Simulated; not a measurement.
```yaml
crystal:
  lattice:
    - [3.72227, 0.00000, 0.00000]
    - [-1.86114, 3.22358, 0.00000]
    - [0.00000, 0.00000, 6.16981]
  atoms:
    - { symbol: Ge, position: [0.66667, 0.33333, 0.99899] }
    - { symbol: Ge, position: [0.33333, 0.66667, 0.49899] }
    - { symbol: Si, position: [0.66667, 0.33333, 0.62621] }
    - { symbol: Si, position: [0.33333, 0.66667, 0.12621] }
```

A single point on SiGe with a change (pressure 15 GPa), its geometry relaxed with PBEsol.

Computed with PBEsol, noncollinear with spin-orbit coupling, earlier PAW set. Settings: 10×10×5 k-points, 0.05 eV Fermi–Dirac smearing.

Question: Predict the band gap.

Answer: The band gap is under 0.05 eV, and so is given as zero.

Single points use the geometry relaxed with PBEsol. Load acts through the strain it causes; cell and atoms are relaxed under it. Whether these cells are dynamically stable was not tested. No other phases were tried under pressure. The cell was made from SiGe in the wurtzite structure (space group P6_3mc, No. 186; a model cell, its experimental status unchecked) by this change: pressure 15 GPa. Gaps under 0.05 eV, about the width of the smearing, are given as zero. A zero or small gap of SiGe under pressure 15 GPa can be the functional's error rather than a property of the material.
